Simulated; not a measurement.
**Step by step: formation energy of AlSi3C3N (P3m1) from the elements**

This concerns the formation energy of AlSi3C3N (P3m1) from the elements. Reaction: 3 C (graphite) + Al (fcc) + 3 Si (diamond) + 1/2 N2 (gas) → AlSi3C3N (P3m1). Negative: the products are lower in energy. The value is per atom of the solid.

AlSi3C3N (P3m1), 8 atoms in the cell; this is a structure built by hand that this text hasn't matched to a measured one. Conventional cell: a = b = 3.1016 Å, c = 10.0512 Å, α = β = 90.00°, γ = 120.00°.

The program with PAW potentials; structures come from PBE+D3(BJ) relaxations, nuclei static, no net charge. The program runs with its default PAW set. Other levels take these structures, unless marked own geometry.

Total energies of the cells in eV, at zero smearing width. They compare only within one column; the weights balance every element.

```json
[
 {"cell": "AlSi3C3N (P3m1)", "atoms": "8", "weight": "+2", "PBE+D3(BJ)": "-3585.55924", "r2SCAN+D4 (own geometry)": "-3600.80174"},
 {"cell": "C (graphite)", "atoms": "4", "weight": "−3/2", "PBE+D3(BJ)": "-1004.33912", "r2SCAN+D4 (own geometry)": "-1006.97076"},
 {"cell": "Al (fcc)", "atoms": "1", "weight": "−2", "PBE+D3(BJ)": "-537.84798", "r2SCAN+D4 (own geometry)": "-540.53461"},
 {"cell": "Si (diamond)", "atoms": "2", "weight": "−3", "PBE+D3(BJ)": "-1272.24291", "r2SCAN+D4 (own geometry)": "-1278.37052"},
 {"cell": "N2 (gas)", "atoms": "2", "weight": "−1", "PBE+D3(BJ)": "-768.03814", "r2SCAN+D4 (own geometry)": "-769.62630"}
]
```

PBE+D3(BJ): 2 × (-3585.55924) − 3/2 × (-1004.33912) − 2 × (-537.84798) − 3 × (-1272.24291) − (-768.03814) = -4.147 eV; dividing by 16 atoms gives -0.26 eV/atom.

r2SCAN+D4 (own geometry): 2 × (-3600.80174) − 3/2 × (-1006.97076) − 2 × (-540.53461) − 3 × (-1278.37052) − (-769.62630) = -5.340 eV; dividing by 16 atoms gives -0.33 eV/atom.

What follows from the PBE+D3(BJ) value: A formula unit of AlSi3C3N has 8 atoms, so it forms with -0.2592 × 8 = -2.074 eV, or -200.1 kJ/mol at 96.485 kJ/mol per eV.
